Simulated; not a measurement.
System: ZrO₂ (Pca2₁, No. 29). Method: PBEsol (PAW).

Settings: plane-wave cutoff 520 eV, 6×8×8 k mesh (along the axes of the cell as run), Fermi–Dirac smearing 0.01 eV, scalar-relativistic PAW data made under PBE.

Cell (measured lattice):

```cif
data_O8Zr4
_chemical_formula_sum 'Zr4 O8'
_space_group_name_H-M_alt 'Pca21'
_space_group_IT_number 29
_space_group_name_Hall 'P 2c -2ac'
_cell_length_a 5.26000
_cell_length_b 5.06800
_cell_length_c 5.07700
_cell_angle_alpha 90.000
_cell_angle_beta 90.000
_cell_angle_gamma 90.000
loop_
_atom_site_label
_atom_site_type_symbol
_atom_site_symmetry_multiplicity
_atom_site_Wyckoff_symbol
_atom_site_fract_x
_atom_site_fract_y
_atom_site_fract_z
_atom_site_occupancy
Zr1 Zr 4 a 0.03000 0.26700 0.25000 1
O1 O 4 a 0.36100 0.06800 0.39400 1
O2 O 4 a 0.27100 0.53700 0.00000 1
```

Problem. What does this level give for the band gap, smallest direct gap on the k points sampled and direct gap at Γ?

Solution. 
- band gap = 3.81 eV
- smallest direct gap on the k points sampled = 3.95 eV
- direct gap at Γ = 4.35 eV

Note: cell and atoms aren't relaxed at this level (largest force component 0.17 eV/Å, pressure -0.9 GPa).

Spin–orbit coupling is not included.

The computed numbers hold no vibrational or temperature effects.

The program is an electronic-structure code.
